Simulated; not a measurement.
**Σ57 (227) [1-10] symmetric tilt, annealed from start 2, in Al (fcc)**

Prepared with Mendelev's EAM (Al_mm.eam.fs) in LAMMPS: 40 ps at 600 K, cooling over 40 ps and minimisation with the cell free along the normal, at the potential's lattice parameter; then scaled to the PBE one. Geometry as solved with the unnamed code with PBE, support functions at accuracy medium on the grid of 420 eV.

```xyz
564
Lattice="21.58 0.00 0.00 0.00 17.15 0.00 0.00 0.00 26.00" Properties=species:S:1:pos:R:3 pbc="T T T"
Al     4.73     0.88     0.85
Al     1.79     0.88     1.82
Al     9.52    16.60     0.71
Al     6.94    16.60     1.86
Al     4.13    16.60     3.09
Al     1.56    16.60     4.18
Al    14.29    16.60    26.46
Al    11.94     0.88     1.69
Al     9.16     0.88     3.03
Al     6.40     0.88     4.18
Al     3.73     0.88     5.48
Al     1.07     0.88     6.56
Al    19.07     0.88    26.52
Al    16.74    16.60     1.91
Al    14.02    16.60     3.16
Al    11.34    16.60     4.15
Al     8.62    16.60     5.36
Al     5.97    16.60     6.55
Al     3.25    16.60     7.86
Al     0.57    16.60     8.93
Al    20.92     2.31     2.20
Al    18.71     0.88     3.46
Al    16.06     0.88     4.49
Al    13.37     0.88     5.59
Al    10.74     0.88     6.65
Al     8.18     0.88     7.74
Al     5.52     0.88     8.89
Al     2.79     0.88    10.28
Al    20.56    16.60     5.08
Al    17.97    16.60     6.06
Al    15.32    16.60     7.04
Al    12.63    16.60     8.11
Al    10.40     0.88     9.56
Al     7.89    16.60    10.08
Al     5.17    16.60    11.21
Al     2.02    16.60    12.59
Al    19.99     0.88     7.57
Al    17.32     0.88     8.52
Al    14.64     0.88     9.52
Al    12.47     2.31    10.92
Al     9.94    10.89    12.18
Al     7.49     0.89    12.41
Al     4.55     0.88    13.40
Al    19.32    16.60    10.01
Al    16.64    16.60    11.01
Al    14.46     0.89    12.37
Al    12.25     2.31    13.71
Al    21.46     0.88    11.21
Al    18.72     0.88    12.47
Al    16.52     2.31    13.84
Al    21.25     3.74    13.86
Al     4.74     3.74     0.85
Al     1.79     3.74     1.82
Al     9.52     2.31     0.71
Al     6.94     2.31     1.86
Al     4.13     2.31     3.09
Al     1.56     2.31     4.18
Al    14.29     2.31    26.46
Al    11.94     3.74     1.69
Al     9.16     3.74     3.03
Al     6.40     3.74     4.18
Al     3.73     3.74     5.48
Al     1.07     3.74     6.56
Al    19.07     3.74    26.52
Al    16.74     2.31     1.91
Al    14.02     2.31     3.16
Al    11.34     2.31     4.15
Al     8.62     2.31     5.36
Al     5.97     2.31     6.55
Al     3.25     2.31     7.86
Al     0.57     2.31     8.93
Al    20.92     5.17     2.20
Al    18.71     3.74     3.46
Al    16.06     3.74     4.49
Al    13.37     3.74     5.59
Al    10.74     3.74     6.65
Al     8.18     3.74     7.74
Al     5.52     3.74     8.90
Al     2.79     3.74    10.28
Al    20.56     2.31     5.08
Al    17.97     2.31     6.06
Al    15.32     2.31     7.05
Al    12.63     2.31     8.11
Al    10.40     3.74     9.56
Al     7.89     2.31    10.08
Al     5.17     2.31    11.21
Al     2.02     2.31    12.59
Al    19.99     3.74     7.57
Al    17.32     3.74     8.52
Al    14.64     3.74     9.52
Al    12.47     5.17    10.92
Al     9.94    13.74    12.18
Al     7.49     3.74    12.41
Al     4.55     3.74    13.40
Al    19.32     2.31    10.01
Al    16.64     2.31    11.01
Al    14.46     3.74    12.37
Al    12.25     5.17    13.71
Al    21.46     3.74    11.21
Al    18.72     3.74    12.47
Al    16.52     5.17    13.84
Al    21.25     6.60    13.86
Al     4.74     6.60     0.85
Al     1.79     6.60     1.82
Al     9.52     5.17     0.71
Al     6.94     5.17     1.86
Al     4.13     5.17     3.09
Al     1.56     5.17     4.18
Al    14.29     5.17    26.46
Al    11.94     6.60     1.69
Al     9.16     6.60     3.03
Al     6.40     6.60     4.18
Al     3.73     6.60     5.48
Al     1.07     6.60     6.56
Al    19.07     6.60    26.52
Al    16.74     5.17     1.92
Al    14.02     5.17     3.16
Al    11.34     5.17     4.15
Al     8.62     5.17     5.36
Al     5.97     5.17     6.55
Al     3.25     5.17     7.86
Al     0.57     5.17     8.93
Al    20.92     8.03     2.20
Al    18.71     6.60     3.46
Al    16.06     6.60     4.49
Al    13.37     6.60     5.59
Al    10.74     6.60     6.65
Al     8.18     6.60     7.74
Al     5.52     6.60     8.90
Al     2.79     6.60    10.28
Al    20.56     5.17     5.08
Al    17.97     5.17     6.06
Al    15.32     5.17     7.05
Al    12.63     5.17     8.11
Al    10.40     6.60     9.56
Al     7.89     5.17    10.08
Al     5.17     5.17    11.21
Al     2.02     5.17    12.59
Al    19.99     6.60     7.57
Al    17.32     6.60     8.52
Al    14.64     6.60     9.52
Al    12.47     8.03    10.92
Al     9.94    16.60    12.18
Al     7.49     6.60    12.41
Al     4.55     6.60    13.41
Al    19.32     5.17    10.01
Al    16.64     5.17    11.01
Al    14.46     6.60    12.37
Al    12.25     8.03    13.71
Al    21.46     6.60    11.21
Al    18.72     6.60    12.47
Al    16.52     8.03    13.84
Al    21.25     9.46    13.86
Al     4.74     9.46     0.85
Al     1.79     9.46     1.82
Al     9.52     8.03     0.71
Al     6.94     8.03     1.86
Al     4.13     8.03     3.09
Al     1.56     8.03     4.18
Al    14.29     8.03    26.46
Al    11.94     9.46     1.69
Al     9.16     9.46     3.03
Al     6.40     9.46     4.18
Al     3.73     9.46     5.48
Al     1.07     9.46     6.56
Al    19.07     9.46    26.52
Al    16.74     8.03     1.92
Al    14.02     8.03     3.16
Al    11.34     8.03     4.15
Al     8.62     8.03     5.36
Al     5.97     8.03     6.55
Al     3.25     8.03     7.86
Al     0.57     8.03     8.93
Al    20.92    10.89     2.20
Al    18.71     9.46     3.46
Al    16.06     9.46     4.49
Al    13.37     9.46     5.59
Al    10.74     9.46     6.65
Al     8.18     9.46     7.74
Al     5.52     9.46     8.90
Al     2.79     9.46    10.28
Al    20.56     8.03     5.08
Al    17.97     8.03     6.06
Al    15.32     8.03     7.05
Al    12.63     8.03     8.11
Al    10.40     9.46     9.56
Al     7.89     8.03    10.08
Al     5.17     8.03    11.21
Al     2.02     8.03    12.59
Al    19.99     9.46     7.57
Al    17.32     9.46     8.52
Al    14.64     9.46     9.52
Al    12.47    10.89    10.92
Al     9.94     2.31    12.18
Al     7.49     9.46    12.41
Al     4.55     9.46    13.41
Al    19.32     8.03    10.01
Al    16.64     8.03    11.01
Al    14.46     9.46    12.37
Al    12.25    10.89    13.71
Al    21.46     9.46    11.21
Al    18.72     9.46    12.47
Al    16.52    10.89    13.84
Al    21.25    12.32    13.86
Al     4.73    12.31     0.85
Al     1.79    12.32     1.82
Al     9.52    10.89     0.71
Al     6.94    10.89     1.86
Al     4.13    10.89     3.09
Al     1.56    10.89     4.18
Al    14.29    10.89    26.46
Al    11.94    12.32     1.69
Al     9.16    12.32     3.03
Al     6.40    12.32     4.18
Al     3.73    12.32     5.48
Al     1.07    12.32     6.56
Al    19.07    12.32    26.52
Al    16.74    10.89     1.92
Al    14.02    10.89     3.16
Al    11.34    10.89     4.15
Al     8.62    10.89     5.36
Al     5.97    10.89     6.55
Al     3.25    10.89     7.86
Al     0.57    10.89     8.93
Al    20.92    13.74     2.20
Al    18.71    12.32     3.46
Al    16.06    12.32     4.49
Al    13.37    12.31     5.59
Al    10.74    12.32     6.65
Al     8.17    12.32     7.74
Al     5.52    12.32     8.90
Al     2.79    12.32    10.28
Al    20.56    10.89     5.08
Al    17.97    10.89     6.06
Al    15.32    10.89     7.05
Al    12.63    10.89     8.11
Al    10.40    12.32     9.56
Al     7.89    10.89    10.08
Al     5.17    10.89    11.21
Al     2.02    10.89    12.59
Al    19.99    12.32     7.57
Al    17.32    12.32     8.52
Al    14.64    12.32     9.52
Al    12.47    13.75    10.92
Al     9.94     5.17    12.18
Al     7.49    12.32    12.41
Al     4.55    12.32    13.40
Al    19.32    10.89    10.01
Al    16.64    10.89    11.01
Al    14.46    12.32    12.37
Al    12.25    13.75    13.71
Al    21.46    12.32    11.21
Al    18.72    12.32    12.47
Al    16.52    13.74    13.84
Al    21.25    15.17    13.86
Al     4.73    15.17     0.85
Al     1.79    15.17     1.82
Al     9.52    13.74     0.71
Al     6.94    13.74     1.86
Al     4.13    13.74     3.09
Al     1.56    13.74     4.18
Al    14.29    13.74    26.46
Al    11.94    15.17     1.69
Al     9.16    15.17     3.03
Al     6.40    15.17     4.18
Al     3.73    15.17     5.48
Al     1.07    15.17     6.56
Al    19.07    15.17    26.52
Al    16.74    13.74     1.91
Al    14.02    13.74     3.16
Al    11.34    13.74     4.15
Al     8.62    13.74     5.36
Al     5.97    13.74     6.55
Al     3.25    13.74     7.86
Al     0.57    13.74     8.93
Al    20.92    16.60     2.20
Al    18.71    15.17     3.46
Al    16.06    15.17     4.49
Al    13.37    15.17     5.59
Al    10.74    15.17     6.65
Al     8.18    15.17     7.74
Al     5.52    15.17     8.90
Al     2.79    15.17    10.28
Al    20.56    13.74     5.08
Al    17.97    13.74     6.06
Al    15.32    13.74     7.04
Al    12.63    13.74     8.11
Al    10.40    15.17     9.56
Al     7.89    13.74    10.08
Al     5.17    13.74    11.21
Al     2.02    13.74    12.59
Al    19.99    15.17     7.57
Al    17.32    15.17     8.52
Al    14.64    15.17     9.52
Al    12.47    16.60    10.92
Al     9.94     8.03    12.18
Al     7.49    15.17    12.41
Al     4.55    15.17    13.40
Al    19.32    13.74    10.01
Al    16.64    13.74    11.01
Al    14.46    15.17    12.37
Al    12.25    16.60    13.71
Al    21.46    15.17    11.21
Al    18.72    15.17    12.47
Al    16.52    16.60    13.84
Al    21.25     0.88    13.86
Al     2.55     2.31    25.62
Al     7.23     0.88    25.44
Al     4.58     0.88    24.23
Al     1.71     0.88    23.43
Al    11.80     2.31    25.21
Al     9.27     2.31    24.01
Al     6.67     2.31    23.02
Al     3.86     2.31    21.98
Al     1.15     2.31    21.06
Al    16.48     0.88    25.34
Al    13.94     0.88    23.98
Al    11.37     0.88    22.74
Al     8.75     0.88    21.63
Al     6.03     0.88    20.69
Al     3.30     0.88    19.66
Al     0.61     0.88    18.67
Al    21.24     2.31    25.17
Al    18.61     2.31    23.97
Al    16.03     2.31    22.74
Al    13.45     2.31    21.46
Al    10.83     2.31    20.27
Al     8.17     2.31    19.27
Al     5.48     2.31    18.34
Al     2.75     2.31    17.33
Al    20.65     0.88    22.57
Al    18.07     0.88    21.41
Al    15.50     0.88    20.16
Al    12.89     0.88    18.94
Al    10.24     0.88    17.80
Al     7.65     0.88    16.89
Al     4.88     0.88    16.04
Al     2.27     0.88    14.97
Al    20.10     2.31    20.03
Al    17.53     2.31    18.83
Al    14.93     2.31    17.62
Al    12.22     2.31    16.45
Al     9.84     3.75    14.82
Al     6.96     2.31    14.66
Al    19.59     0.88    17.51
Al    17.01     0.88    16.33
Al    14.37     0.88    15.17
Al     0.12     2.31    16.25
Al    19.10     2.31    14.99
Al     2.55     5.17    25.62
Al     7.23     3.74    25.44
Al     4.58     3.74    24.23
Al     1.71     3.74    23.43
Al    11.80     5.17    25.21
Al     9.27     5.17    24.01
Al     6.67     5.17    23.02
Al     3.86     5.17    21.98
Al     1.15     5.17    21.06
Al    16.48     3.74    25.34
Al    13.94     3.74    23.98
Al    11.37     3.74    22.74
Al     8.75     3.74    21.63
Al     6.03     3.74    20.69
Al     3.30     3.74    19.66
Al     0.61     3.74    18.67
Al    21.24     5.17    25.17
Al    18.61     5.17    23.97
Al    16.03     5.17    22.74
Al    13.45     5.17    21.46
Al    10.83     5.17    20.27
Al     8.17     5.17    19.27
Al     5.48     5.17    18.34
Al     2.75     5.17    17.33
Al    20.65     3.74    22.57
Al    18.07     3.74    21.41
Al    15.50     3.74    20.16
Al    12.89     3.74    18.94
Al    10.24     3.74    17.80
Al     7.65     3.74    16.89
Al     4.88     3.74    16.04
Al     2.27     3.74    14.97
Al    20.10     5.17    20.03
Al    17.53     5.17    18.83
Al    14.93     5.17    17.62
Al    12.22     5.17    16.45
Al     9.84     6.60    14.82
Al     6.96     5.17    14.66
Al    19.59     3.74    17.51
Al    17.01     3.74    16.33
Al    14.37     3.74    15.17
Al     0.12     5.17    16.25
Al    19.10     5.17    14.99
Al     2.55     8.03    25.62
Al     7.23     6.60    25.44
Al     4.58     6.60    24.23
Al     1.71     6.60    23.43
Al    11.80     8.03    25.21
Al     9.27     8.03    24.02
Al     6.67     8.03    23.02
Al     3.86     8.03    21.98
Al     1.15     8.03    21.06
Al    16.48     6.60    25.34
Al    13.93     6.60    23.98
Al    11.37     6.60    22.74
Al     8.75     6.60    21.63
Al     6.03     6.60    20.69
Al     3.30     6.60    19.66
Al     0.61     6.60    18.67
Al    21.24     8.03    25.17
Al    18.61     8.03    23.97
Al    16.03     8.03    22.74
Al    13.46     8.03    21.46
Al    10.83     8.03    20.27
Al     8.17     8.03    19.27
Al     5.48     8.03    18.34
Al     2.75     8.03    17.33
Al    20.65     6.60    22.57
Al    18.07     6.60    21.41
Al    15.50     6.60    20.16
Al    12.89     6.60    18.94
Al    10.24     6.60    17.79
Al     7.65     6.60    16.89
Al     4.88     6.60    16.04
Al     2.27     6.60    14.97
Al    20.10     8.03    20.03
Al    17.53     8.03    18.83
Al    14.93     8.03    17.62
Al    12.22     8.03    16.45
Al     9.84     9.46    14.82
Al     6.96     8.03    14.66
Al    19.59     6.60    17.51
Al    17.01     6.60    16.33
Al    14.37     6.60    15.17
Al     0.12     8.03    16.25
Al    19.10     8.03    14.99
Al     2.55    10.89    25.62
Al     7.23     9.46    25.44
Al     4.58     9.46    24.23
Al     1.71     9.46    23.43
Al    11.80    10.89    25.21
Al     9.27    10.89    24.01
Al     6.67    10.89    23.02
Al     3.86    10.89    21.98
Al     1.15    10.89    21.06
Al    16.48     9.46    25.33
Al    13.94     9.46    23.98
Al    11.37     9.46    22.74
Al     8.75     9.46    21.63
Al     6.03     9.46    20.69
Al     3.30     9.46    19.66
Al     0.61     9.46    18.67
Al    21.24    10.89    25.17
Al    18.61    10.89    23.97
Al    16.03    10.89    22.74
Al    13.45    10.89    21.46
Al    10.83    10.89    20.27
Al     8.17    10.89    19.27
Al     5.48    10.89    18.34
Al     2.75    10.89    17.33
Al    20.65     9.46    22.57
Al    18.07     9.46    21.41
Al    15.50     9.46    20.16
Al    12.89     9.46    18.94
Al    10.24     9.46    17.80
Al     7.65     9.46    16.89
Al     4.88     9.46    16.04
Al     2.27     9.46    14.97
Al    20.10    10.89    20.03
Al    17.53    10.89    18.83
Al    14.93    10.89    17.62
Al    12.23    10.89    16.45
Al     9.84    12.32    14.82
Al     6.96    10.89    14.66
Al    19.59     9.46    17.51
Al    17.01     9.46    16.33
Al    14.37     9.46    15.17
Al     0.12    10.89    16.25
Al    19.10    10.89    14.99
Al     2.55    13.74    25.62
Al     7.23    12.31    25.44
Al     4.58    12.31    24.23
Al     1.71    12.32    23.43
Al    11.80    13.74    25.21
Al     9.27    13.74    24.02
Al     6.67    13.74    23.02
Al     3.86    13.74    21.98
Al     1.15    13.74    21.06
Al    16.48    12.32    25.34
Al    13.94    12.32    23.98
Al    11.37    12.31    22.74
Al     8.75    12.31    21.63
Al     6.03    12.31    20.69
Al     3.30    12.31    19.66
Al     0.61    12.32    18.67
Al    21.24    13.75    25.17
Al    18.61    13.74    23.97
Al    16.03    13.74    22.74
Al    13.45    13.74    21.46
Al    10.83    13.74    20.27
Al     8.17    13.74    19.27
Al     5.48    13.74    18.34
Al     2.75    13.74    17.33
Al    20.65    12.32    22.57
Al    18.07    12.32    21.41
Al    15.50    12.31    20.16
Al    12.89    12.31    18.94
Al    10.24    12.31    17.79
Al     7.65    12.32    16.89
Al     4.88    12.32    16.04
Al     2.27    12.31    14.97
Al    20.10    13.74    20.03
Al    17.53    13.74    18.83
Al    14.93    13.74    17.62
Al    12.22    13.74    16.45
Al     9.84    15.18    14.82
Al     6.96    13.74    14.66
Al    19.59    12.32    17.51
Al    17.01    12.32    16.33
Al    14.37    12.32    15.17
Al     0.12    13.74    16.25
Al    19.10    13.74    14.99
Al     2.55    16.60    25.62
Al     7.23    15.17    25.44
Al     4.58    15.17    24.23
Al     1.71    15.17    23.43
Al    11.80    16.60    25.21
Al     9.27    16.60    24.01
Al     6.67    16.60    23.02
Al     3.86    16.60    21.98
Al     1.15    16.60    21.06
Al    16.48    15.17    25.33
Al    13.93    15.17    23.98
Al    11.37    15.17    22.74
Al     8.75    15.17    21.63
Al     6.03    15.17    20.69
Al     3.30    15.17    19.66
Al     0.61    15.17    18.67
Al    21.24    16.60    25.17
Al    18.61    16.60    23.97
Al    16.03    16.60    22.74
Al    13.45    16.60    21.46
Al    10.83    16.60    20.27
Al     8.17    16.60    19.27
Al     5.48    16.60    18.34
Al     2.75    16.60    17.33
Al    20.65    15.17    22.57
Al    18.07    15.17    21.41
Al    15.50    15.17    20.16
Al    12.89    15.17    18.94
Al    10.24    15.17    17.80
Al     7.65    15.17    16.89
Al     4.88    15.17    16.04
Al     2.27    15.17    14.97
Al    20.10    16.60    20.03
Al    17.53    16.60    18.83
Al    14.93    16.60    17.62
Al    12.22    16.60    16.45
Al     9.84     0.89    14.82
Al     6.96    16.60    14.66
Al    19.59    15.17    17.51
Al    17.01    15.17    16.33
Al    14.37    15.17    15.17
Al     0.12    16.60    16.25
Al    19.10    16.60    14.99
```
